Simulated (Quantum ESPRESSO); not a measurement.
**Input and output of a self-consistent single point for IrRh₃ (I4/mmm, 4 atoms in the cell) (Quantum ESPRESSO)**

Method of the run: LDA (PZ), GBRV 1.5 ultrasoft (LDA) pseudopotentials (plane waves; Quantum ESPRESSO 7.5).

Input as run:

```fortran
&CONTROL
    calculation = 'scf',
    prefix = 'IrRh3',
    outdir = './tmp/',
    pseudo_dir = './',
    tprnfor = .true.,
    tstress = .true.,
/
&SYSTEM
    ibrav = 0,
    nat = 4,
    ntyp = 2,
    ecutwfc = 40,
    ecutrho = 320,
    occupations = 'smearing',
    smearing = 'gaussian',
    degauss = 0.0099958,
/
&ELECTRONS
    conv_thr = 1e-10,
    mixing_beta = 0.7,
/
ATOMIC_SPECIES
Ir   192.2170  ir_lda_v1.2.uspp.F.UPF
Rh   102.9055  rh_lda_v1.4.uspp.F.UPF
ATOMIC_POSITIONS {crystal}
Ir    0.0000000000    0.0000000000    0.0000000000
Rh    0.7500000000    0.2500000000    0.5000000000
Rh    0.2500000000    0.7500000000    0.5000000000
Rh    0.5000000000    0.5000000000    0.0000000000
K_POINTS {automatic}
10 10 10  0 0 0
CELL_PARAMETERS {angstrom}
  -1.9067800000     1.9067800000     3.8194850000
   1.9067800000    -1.9067800000     3.8194850000
   1.9067800000     1.9067800000    -3.8194850000
```

Log, with long lists cut:

```
     Message from routine setup:
     using ibrav=0 with symmetry is DISCOURAGED, use correct ibrav instead
     G-vector sticks info
     --------------------
     sticks:   dense  smooth     PW     G-vecs:    dense   smooth      PW
     Sum        1873     929    341                36265    12769    2817

     bravais-lattice index     =            0
     lattice parameter (alat)  =       8.8354  a.u.
     unit-cell volume          =     374.8544 (a.u.)^3
     number of atoms/cell      =            4
     number of atomic types    =            2
     number of electrons       =        60.00
     number of Kohn-Sham states=           36
     kinetic-energy cutoff     =      40.0000  Ry
     charge density cutoff     =     320.0000  Ry
     scf convergence threshold =      1.0E-10
     mixing beta               =       0.7000
     number of iterations used =            8  plain     mixing
     Exchange-correlation=  SLA  PZ   NOGX NOGC
                           (   1   1   0   0   0   0   0)

     crystal axes: (cart. coord. in units of alat)
               a(1) = (  -0.407826   0.407826   0.816919 )
               a(2) = (   0.407826  -0.407826   0.816919 )
               a(3) = (   0.407826   0.407826  -0.816919 )

     reciprocal axes: (cart. coord. in units 2 pi/alat)
               b(1) = (  0.000000  1.226014  0.612056 )
               b(2) = (  1.226014  0.000000  0.612056 )
               b(3) = (  1.226014  1.226014  0.000000 )

     ./ir_lda_v1.2.uspp.F.UPF
     Pseudo is Ultrasoft + core correction, Zval = 15.0
     Using radial grid of  983 points,  7 beta functions with:
     Q(r) pseudized with  8 coefficients,  rinner =    1.400   1.400   1.400
                                                       1.400   1.400

     ./rh_lda_v1.4.uspp.F.UPF
     Pseudo is Ultrasoft + core correction, Zval = 15.0
     Using radial grid of  969 points,  7 beta functions with:
     Q(r) pseudized with  8 coefficients,  rinner =    1.200   1.200   1.200
                                                       1.200   1.200

     atomic species   valence    mass     pseudopotential
     Ir               15.00   192.21700     Ir( 1.00)
     Rh               15.00   102.90550     Rh( 1.00)

     16 Sym. Ops., with inversion, found

   Cartesian axes

     site n.     atom                  positions (alat units)
         1        Ir     tau(   1) = (   0.0000000   0.0000000   0.0000000  )
         2        Rh     tau(   2) = (  -0.0000000   0.4078258   0.4084594  )
         3        Rh     tau(   3) = (   0.4078258  -0.0000000   0.4084594  )
         4        Rh     tau(   4) = (   0.0000000   0.0000000   0.8169188  )

     number of k points=   102  Gaussian smearing, width (Ry)=  0.0100

     Number of k-points >= 100: set verbosity='high' to print them.

     Dense  grid:    36265 G-vectors     FFT dimensions: (  54,  54,  54)

     Smooth grid:    12769 G-vectors     FFT dimensions: (  36,  36,  36)

     Initial potential from superposition of free atoms

     starting charge      57.9998, renormalised to      60.0000

     negative rho (up, down):  5.228E-01 0.000E+00

     Self-consistent Calculation

     iteration #  1     ecut=    40.00 Ry     beta= 0.70
     Davidson diagonalization with overlap
     ethr =  1.00E-02,  avg # of iterations =  2.0

     negative rho (up, down):  4.336E-01 0.000E+00

     total energy              =    -694.33940427 Ry
     estimated scf accuracy    <       3.26255838 Ry

     iteration #  2     ecut=    40.00 Ry     beta= 0.70
     Davidson diagonalization with overlap
     ethr =  5.44E-03,  avg # of iterations =  3.0

     negative rho (up, down):  4.749E-01 0.000E+00

     total energy              =    -694.33105575 Ry
     estimated scf accuracy    <       9.16622457 Ry

     iteration #  3     ecut=    40.00 Ry     beta= 0.70
     Davidson diagonalization with overlap
     ethr =  5.44E-03,  avg # of iterations =  2.0

     negative rho (up, down):  4.717E-01 0.000E+00

     total energy              =    -695.48209676 Ry
     estimated scf accuracy    <       2.71465986 Ry

   [... 10 blocks of this kind left out ...]

     iteration # 14     ecut=    40.00 Ry     beta= 0.70
     Davidson diagonalization with overlap
     ethr =  6.21E-12,  avg # of iterations =  2.2

     negative rho (up, down):  4.717E-01 0.000E+00

     total energy              =    -695.91880684 Ry
     estimated scf accuracy    <          7.9E-10 Ry

     iteration # 15     ecut=    40.00 Ry     beta= 0.70
     Davidson diagonalization with overlap
     ethr =  1.32E-12,  avg # of iterations =  1.3

     negative rho (up, down):  4.717E-01 0.000E+00

     End of self-consistent calculation

     Number of k-points >= 100: set verbosity='high' to print the bands.

     the Fermi energy is    21.8562 ev

!    total energy              =    -695.91880684 Ry
     estimated scf accuracy    <          6.3E-12 Ry
     smearing contrib. (-TS)   =      -0.00316129 Ry
     internal energy E=F+TS    =    -695.91564555 Ry

     The total energy is F=E-TS. E is the sum of the following terms:
     one-electron contribution =     -76.36168957 Ry
     hartree contribution      =      92.40471624 Ry
     xc contribution           =    -139.67075575 Ry
     ewald contribution        =    -572.28791648 Ry

     convergence has been achieved in  15 iterations

     negative rho (up, down):  4.717E-01 0.000E+00

     Forces acting on atoms (cartesian axes, Ry/au):

     atom    1 type  1   force =     0.00000000    0.00000000    0.00000000
   [... zero for the other atoms too ...]

     Total force =     0.000000     Total SCF correction =     0.000000

     negative rho (up, down):  4.717E-01 0.000E+00
          total   stress  (Ry/bohr**3)                   (kbar)     P=     -128.74
  -0.00087348   0.00000000   0.00000000         -128.49        0.00        0.00
   0.00000000  -0.00087348   0.00000000            0.00     -128.49        0.00
   0.00000000   0.00000000  -0.00087860            0.00        0.00     -129.25

   JOB DONE.
```

The run converged in 15 iterations.

The starting cell comes from a database of computed structures (which also holds hypothetical and non-ambient phases and stackings), without a prior relaxation at this level. Spin polarisation is off. With a pressure of about -13 GPa the cell is away from its equilibrium volume at this level.

Cost on one core of a shared machine: roughly 2 min.
